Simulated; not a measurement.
**A computed series for CuCl: carrier doping**

Start from CuCl in the zinc blende structure (space group F-43m, No. 216; a = 5.290 Å).

Carriers are added at fixed cell with a uniform background; the Fermi–Dirac width is that of 300 K.

Level of theory: PBEsol (PAW; 420 eV plane waves; no SOC).

Notes on the quantities. Fermi level from band edge: Fermi level relative to the doped band's edge (positive inside the band; to 0.05 eV).

```csv
change,gap between the host's bands,Fermi level from band edge
undoped,0.55 eV,–
electrons 5.0×10^20 cm⁻³,0.54 eV,+0.70 eV
electrons 2.0×10^21 cm⁻³,0.51 eV,+1.35 eV
electrons 5.0×10^21 cm⁻³,0.46 eV,+2.00 eV
electrons 7.0×10^21 cm⁻³,0.43 eV,+2.25 eV
holes 5.0×10^20 cm⁻³,0.59 eV,+0.05 eV
holes 2.0×10^21 cm⁻³,0.71 eV,+0.15 eV
holes 5.0×10^21 cm⁻³,0.94 eV,+0.25 eV
holes 7.0×10^21 cm⁻³,1.09 eV,+0.30 eV
```

Charged cell with a jellium background: band edges are those of the host's band count, energies are not comparable with the neutral cell, and many-body gap narrowing is missing. Whether these cells are dynamically stable was not tested. No Hubbard U is applied. The final runs are not spin-polarised.
